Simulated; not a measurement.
Worked example: self-consistent single point of Cd (P1, 4 atoms in the cell) in the unnamed code.

Level of theory: PBE, harder PAW files (source: dft) (plane waves; the unnamed code).

```xyz
4
Lattice="3.1422 0.0000 0.0000 -1.5711 2.7212 0.0000 0.0000 0.0000 10.1100" Properties=species:S:1:pos:R:3 pbc="T T T"
Cd    -0.0201    -0.0078    -0.0412
Cd     0.0218    -0.0106     5.0677
Cd    -0.0155     1.8627     2.5293
Cd     1.5849     0.8768     7.6092
```

Reference input (self-consistent single point, DFT, PBE, plane waves, harder PAW files (source: dft)): basis.ecutwfc = 520 eV; kpoints.mp_grid.grid = 11 11 3; hamiltonian.xc = pbe; hamiltonian.pseudopotentials = {kind: paw, source: dft}; scf.occupations.method = fermi_dirac; scf.occupations.width = 0.136 eV. This run's input differs from it in these lines:

Unnamed-code input:
```diff
@@ -12,3 +12,3 @@
 basis:
-  ecutwfc: 520.0
+  ecutwfc: 210.0
 kpoints:
```

Output, abridged:

```
SCF iter   1: F=—  HF=-32854.364060 eV  |F-HF|=—  |Δ(HF+E_count)|=         —  Δρ=4.02e-1  dr2=7.02e1  ethr=3.10e-3  ⟨swp⟩=5.4  Hψ=27213  notcnv=0  defer=49
all-band conjugate gradients solve this SCF's bands
preconditioner: auto → Kerker (q_TF=auto, 2.693 Å⁻¹)
SCF iter   2: F=—  HF=-32825.225916 eV  |F-HF|=—  |Δ(HF+E_count)|=    2.91e1  Δρ=1.45e-1  dr2=7.36e0  ethr=3.10e-3  ⟨swp⟩=3.0  Hψ=20150  notcnv=0  defer=212
   [... lines left out ...]
SCF iter   6: F=—  HF=-32822.389721 eV  |F-HF|=—  |Δ(HF+E_count)|=   2.14e-4  Δρ=1.66e-4  dr2=2.85e-5  ethr=6.58e-7  ⟨swp⟩=2.2  Hψ=12996  notcnv=0  defer=214
SCF iter   7: F=—  HF=-32822.387250 eV  |F-HF|=—  |Δ(HF+E_count)|=   2.47e-3  Δρ=5.71e-5  dr2=5.62e-6  ethr=3.56e-8  ⟨swp⟩=2.0  Hψ=13231  notcnv=0  defer=214
SCF iter   8: F=—  HF=-32822.387250 eV  |F-HF|=—  |Δ(HF+E_count)|=   6.79e-8  Δρ=1.71e-5  dr2=2.98e-7  ethr=7.02e-9  ⟨swp⟩=2.0  Hψ=9454  notcnv=0  defer=214
SCF iter   9: F=-32822.387250 eV  HF=-32822.387250 eV  |F-HF|=8.01e-8  |Δ(HF+E_count)|=   8.35e-8  Δρ=6.04e-6  dr2=9.49e-8  ethr=1.25e-10  ⟨swp⟩=7.5  Hψ=31335  notcnv=0
SCF 1 converged in 9 iterations: F = -32822.387250 eV  dr2 = 9.49e-8
Free energy (F): -32822.387250 eV
Internal energy: -32822.304630 eV  (E = F + TS)
E sigma→0 (E₀):  -32822.345940 eV
Entropy (-TS):   -0.082620 eV (-20.655 meV/atom)
Fermi energy:    14.541080 eV
--- Forces (eV/Å), atoms counted from 1 ---
  atom   1  Cd    -0.01508611     0.02943890     0.18137960
  atom   2  Cd     0.00578016     0.00939149     0.02293436
  atom   3  Cd    -0.00133219    -0.03651336    -0.05736124
  atom   4  Cd     0.01063373    -0.00229765    -0.14702435
--- Stress (GPa, compression-positive) ---
       15.390653       0.046871      -0.061673
        0.046871      15.030847       0.042271
       -0.061673       0.042271      11.933435
  P = ⅓ Tr σ = 14.1183 GPa (141.183 kbar)
  The stress holds the Pulay correction. Without it, at fixed plane waves, as pw.x and ABINIT print it: P = -1451.2030 GPa
```

The run converged in 9 iterations. Against the reference run the free energy goes up by 50.3 eV/atom, the pressure goes from 2.42 to 14.12 GPa and the largest force goes from 0.205 to 0.184 eV/Å.

The starting cell was generated: these elements placed on a structure prototype, without a prior relaxation; it need not be a known phase or ordering of this composition. Its atoms were displaced at random from the sites of space group no. 194. The unnamed code's pressure includes its estimate of the finite-basis (Pulay) stress. Without the estimate this run gives -1451.20 GPa. The cutoff lies below the one recommended for these files.
